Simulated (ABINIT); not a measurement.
**A series of runs on Co (double-hcp stacking, not the usual hcp; P6_3/mmc, 4 atoms in the cell)**

```
CELL_PARAMETERS angstrom
      2.44536     0.00000     0.00000
     -1.22268     2.11774     0.00000
      0.00000     0.00000     8.00573
ATOMIC_POSITIONS crystal
  Co 0.00000 0.00000 0.00000
  Co 0.00000 0.00000 0.50000
  Co 0.33333 0.66667 0.25000
  Co 0.66667 0.33333 0.75000
```
Moments meant for the start (each program seeds them in its own way; μB, in the order of the atoms Co Co Co Co): 3.0 3.0 3.0 3.0.

Base run A: PBE, PAW (JTH v2.0 PBE PAW) in ABINIT, self-consistent single point.

Its settings: pseudos = [Co.GGA_PBE-JTH.xml]; ecut = 30 Ha; pawecutdg = 60 Ha; ixc = 11; nsppol = 2; occopt = 6; tsmear = 0.00367493 Ha; ngkpt = 6 6 2; nshiftk = 1; shiftk = 0.5 0.5 0.5; potentials = JTH v2.0 PBE PAW; nband = 51; kptopt = 1; nstep = 100; toldfe = 1e-09 Ha.

The starting cell comes from a database of computed structures (which also holds hypothetical and non-ambient phases and stackings), without a prior relaxation at this level. Its lattice was rescaled by a random factor within 2.5 % of one. The magnetic order is the one reached from the typed start; others were not searched systematically. In the base run, with a pressure of about 11 GPa the cell is away from its equilibrium volume at this level. Without a gap this mesh is coarse (it stands for a supercell whose shortest vector is 15 Å).

ΔF is the free energy per atom less that of run A. A dash stands where there is no value to compare (another energy zero or no entropy term, no result, no spin, no clean gap, or a mesh too coarse for one). 

These are the values that this program gave, and no reference: the one-centre exchange-correlation terms come from a truncated expansion.

Run A gave: pressure (GPa) 10.76; largest force (eV/Å) 0.000; size of the net moment (μB/atom) 1.56; k-points 12.

Runs:
- B: nsppol: 2 → default; nband: 51 → 43
- C: parallel starting moments (0.15 0.15 0.15 0.15 μB); nband: 51 → 45
- D: parallel starting moments (0.75 0.75 0.75 0.75 μB); nband: 51 → 46
- E: parallel starting moments (4.5 4.5 4.5 4.5 μB); nband: 51 → 54
- F: opposed starting moments (3 -3 -3 3 μB); nband: 51 → 43
- G: opposed starting moments (3 -3 3 -3 μB); nband: 51 → 43
- H: opposed starting moments (3 -3 -3 -3 μB); nband: 51 → 47

### Question
What does run B change against A?

### Answer
The free energy goes up by 166 meV/atom, the pressure goes from 10.76 to -1.96 GPa and the net moment of 1.56 μB/atom is absent without spin.

### Question
What does run C change against A?

### Answer
The free energy rises by 166 meV/atom, the pressure goes from 10.76 to -1.97 GPa and the size of the net moment goes from 1.56 to 0.00 μB/atom.

### Question
What does run F change against A?

### Answer
The free energy goes up by 108 meV/atom, the pressure goes from 10.76 to 8.86 GPa, the largest force goes from 0.000 to 0.649 eV/Å and the size of the net moment goes from 1.56 to 0.00 μB/atom.

Runs C, H lost their moments and ended non-magnetic. Run D kept only 0.11 μB/atom and also ended in a higher state, far above the ferromagnetic one of run A.

```json
[
 {"run": "A", "ΔF (meV/atom)": "0.00", "pressure (GPa)": "10.76", "largest force (eV/Å)": "0.000", "size of the net moment (μB/atom)": "1.56", "k-points": "12"},
 {"run": "B", "ΔF (meV/atom)": "165.7", "pressure (GPa)": "-1.96", "largest force (eV/Å)": "0.000", "size of the net moment (μB/atom)": "–", "k-points": "12"},
 {"run": "C", "ΔF (meV/atom)": "165.7", "pressure (GPa)": "-1.97", "largest force (eV/Å)": "0.000", "size of the net moment (μB/atom)": "0.00", "k-points": "12"},
 {"run": "D", "ΔF (meV/atom)": "166.1", "pressure (GPa)": "-1.79", "largest force (eV/Å)": "0.000", "size of the net moment (μB/atom)": "0.11", "k-points": "12"},
 {"run": "E", "ΔF (meV/atom)": "0.00", "pressure (GPa)": "10.76", "largest force (eV/Å)": "0.000", "size of the net moment (μB/atom)": "1.56", "k-points": "12"},
 {"run": "F", "ΔF (meV/atom)": "107.9", "pressure (GPa)": "8.86", "largest force (eV/Å)": "0.649", "size of the net moment (μB/atom)": "0.00", "k-points": "21"},
 {"run": "G", "ΔF (meV/atom)": "107.9", "pressure (GPa)": "8.86", "largest force (eV/Å)": "0.649", "size of the net moment (μB/atom)": "0.00", "k-points": "21"},
 {"run": "H", "ΔF (meV/atom)": "165.7", "pressure (GPa)": "-1.97", "largest force (eV/Å)": "0.000", "size of the net moment (μB/atom)": "0.00", "k-points": "21"}
]
```
